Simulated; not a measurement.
Consider Li in the bcc (W type) structure (space group Im-3m, No. 229; a = 3.4352 Å).

(Cell as relaxed with PBE.)

Levels (PAW): PBE (420 eV, no SOC); PBEsol (420 eV, no spin-orbit coupling).

Each level relaxes its own structure.

| base | PBE | PBEsol |
|---|---|---|
| volume per atom | 20.27 Å³ | 20.25 Å³ |
| lattice parameter a | 3.435 Å | 3.434 Å |
| band gap | zero | zero |

It is then changed as follows: a fraction x = 0.5 of the Li sites is given to Na, ordered in a cell of 4 atoms (starting symmetry P2_1/m) and fully relaxed.

```csv
quantity,PBE,PBEsol
volume per atom,28.48 Å³,28.15 Å³
mixing energy (to 0.01 eV only: unlike meshes or grids),+0.05 eV/atom,+0.05 eV/atom
band gap,zero,zero
```

PBE's volume per atom lies 0.33 Å³ above PBEsol's (1.2 %); the two agree on the mixing energy and band gap. Neither level is exact; PBEsol is the comparison here, not a measurement.

These are small ordered cells, not random alloys; other orderings at the same x differ. Whether these cells are dynamically stable was not tested.
